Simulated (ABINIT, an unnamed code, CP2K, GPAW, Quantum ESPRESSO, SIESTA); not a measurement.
## Code comparison for Cu3N (Pm-3m, 4 atoms in the cell)

Self-consistent single point, at a second geometry (lattice scaled by 0.98). First geometry:

```yaml
crystal:
  lattice:
    - [3.74986, 0.00000, 0.00000]
    - [0.00000, 3.74986, 0.00000]
    - [0.00000, 0.00000, 3.74986]
  atoms:
    - { symbol: Cu, position: [0.00000, 0.00000, 0.50000] }
    - { symbol: Cu, position: [0.50000, 0.00000, 0.00000] }
    - { symbol: Cu, position: [0.00000, 0.50000, 0.00000] }
    - { symbol: N, position: [0.00000, 0.00000, 0.00000] }
```

Shared settings, as the unnamed code writes them: kpoints.mp_grid.grid = 6 6 6; scf.occupations.method = fermi_dirac; scf.occupations.width = 0.01 Ry. Potentials and cutoffs stand in the table.

```
code                                                                                                                                model  ΔF from the first geometry (meV/atom)  pressure (GPa)       cutoff
----------------  -----------------------------------------------------------------------------------------------------------------------  -------------------------------------  --------------  -----------
unnamed                                                                                                                    PBE, PAW files                                   63.1           18.33      default
GPAW                                                                                         PBE, GPAW PAW datasets PBE (gpaw-data 1.0.1)                                   78.1               –       950 eV
CP2K                                                              PBE, GPW, DZVP-MOLOPT-SR-GTH basis, GTH-PBE potentials (GTH_POTENTIALS)                                   78.6           22.05  grid 600 Ry
Quantum ESPRESSO                                                                        PBE, SSSP 1.1.2 efficiency (PBE) pseudopotentials                                   65.5           17.95        50 Ry
SIESTA            GGA PBE, numerical atomic orbitals DZP, PseudoDojo PBE standard norm-conserving potentials (rewritten from UPF to PSML)                                   68.6           19.94  grid 300 Ry
ABINIT                                                                                                        PBE, PAW (JTH v2.0 PBE PAW)                                   64.7           18.51        60 Ry
```

For Quantum ESPRESSO (by 0.9 GPa) the energy change implies a higher mean pressure, against the two pressures, than for the other programs: a sign of finite-basis (Pulay) stress.

A dash marks a value that a program does not give, or that is left out as unsure.

No clean gap comes from the unnamed code, GPAW, CP2K, Quantum ESPRESSO, SIESTA and ABINIT: levels at the Fermi energy touch, overlap or are partly filled at this smearing.

On the unnamed code's run: spin polarisation is off.

The spread over the programs that give each value: ΔF from the first geometry within 15.5 meV/atom; pressure within 4.10 GPa.

CP2K and SIESTA use small atom-centred bases, whose incompleteness enters pressures, forces and empty levels differently from a plane-wave cutoff. The unnamed code's pressure is given at a fixed set of plane waves, as the other plane-wave codes print theirs; with its correction for the finite basis it is 18.55 GPa (the shift of 0.22 GPa shows how far the cutoff is from converged). The pressure of GPAW is left out: its cutoff lies under the one at which its stress was checked. In the pressure, CP2K (by 3.73) and SIESTA (by 1.61) lie more than 1 GPa from the median of the plane-wave programs.

The starting cell comes from a database of computed structures (which also holds hypothetical and non-ambient phases and stackings), without a prior relaxation at this level. Its lattice was rescaled by a random factor within 2.5 % of one. For this run, on top of that: lattice scaled by 0.98.

Left out of this page: Elk (not drawn, or without a comparable value); FLEUR (with a known weakness of the program).

Keys are those of the unnamed code.
